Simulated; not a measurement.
**Sr: energy against volume**

Sr (fcc, Fm-3m, 54.785 Å³/atom at rest, cube axes along x, y and z) under an equal strain ε along all three axes. PBE in a plane-wave DFT program (PAW, default set), 420 eV, 13×13×13 Γ-centred mesh, Fermi-Dirac smearing 0.05 eV; ions are relaxed within the symmetry of each cell.

Here V stands for volume and E for E less E0.

| volume (Å³/atom) | E less E0 (meV/atom) | pressure (GPa) |
|---|---|---|
| 51.563 | 6.94 | 0.79 |
| 52.356 | 3.76 | 0.58 |
| 53.157 | 1.57 | 0.38 |
| 53.967 | 0.33 | 0.19 |
| 54.785 | 0.00 | 0.01 |
| 55.611 | 0.54 | -0.16 |
| 56.445 | 1.92 | -0.32 |
| 57.287 | 4.12 | -0.47 |
| 58.138 | 7.09 | -0.62 |
| 59.865 | ? | ? |

**Question.** Using the third-order Birch-Murnaghan form, a cubic in V^(-2/3), estimate the missing E at V = 59.865 from the other rows, showing the fit.

**Answer.** With u = V^(-2/3) - 0.0694, the rows have u = 0.0027840, 0.0020533, 0.0013337, 0.0006241, -0.0000746, -0.0007628, -0.0014406, -0.0021081, -0.0027664. Least squares gives E = -0.011 - 25.2·u + 912211·u² - 2350802·u³. Residuals (row less fit): 0.002, -0.003, -0.002, 0.002, 0.004, 0.000, -0.005, 0.002, 0.000; standard error 0.004 (degrees of freedom: 5). Its minimum lies at u = 0.0000138, so V0 = (0.0694138)^(-3/2) = 54.68. There d²E/du² = 1824000 and d³E/du³ = -1.410e7, so B0 = (4/9) × 54.68^(-7/3) × 1824000 × 0.160218 = 11.4 GPa (the last factor turns the table's units into GPa). At the withheld row, u = -0.0040542, so E = -0.011 - 25.2 × (-0.0040542) + 912211 × (-0.0040542)² - 2350802 × (-0.0040542)³ = 15.241 meV/atom. The calculation gives 15.31 meV/atom, 0.069 meV/atom above the prediction (0.5 % of the range of E in the table). The row lies outside the fitted rows, so this is an extrapolation. The fitted rows scatter only by rounding.

In a metal these values are sensitive to mesh and smearing; energies are taken to zero smearing, stresses follow the free energy. Other structures, which can take over under pressure, weren't tried. Rows are the converged runs of the series near zero and its far end; series whose fitted rows scatter by over a few per cent of the range, as at a crossing or softening among them, aren't shown in this form.
